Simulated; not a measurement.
Zr on the Al site in corundum (start: the Al site; 120-site cell, 2×2×2 Γ-centred sampling). Calculation: PBE, PAW (plane waves to 420 eV). Total energies of the localised charge states, counted from that of charge +1, and their image corrections (point charge with alignment); the host's valence-band maximum lies at 7.358 eV on the cells' energy zero and its gap is 5.85 eV.

| charge | moment (μB) | E − E(first) (eV) | correction (eV) |
|---|---|---|---|
| +1 | not spin-polarised | 0.000 | 0.391 |
| 0 | 1.0 | 12.806 | 0.000 |

Question: Derive the transition levels above the valence-band maximum and say which of them are thermodynamic.

Answer: A level is the Fermi energy at which two charges have equal formation energy: ε(q/q′) = [E(q′) + corr(q′) − E(q) − corr(q)] / (q − q′) − E_VBM.
ε(+1/0) = [(12.806 + 0.000) − (0.000 + 0.391)] / 1 − 7.358 = 5.06 eV
Thermodynamic levels at least 0.1 eV inside the gap: (+1/0) at 5.06 eV. They hold to tenths of an eV in this cell. Only the charges listed were compared. At charge −1 the carrier sat in host band states, shallow at most. Flagged in the runs: a host whose relaxation on this sampling wasn't shown to rest, a strain field that reaches the edge of the cell.
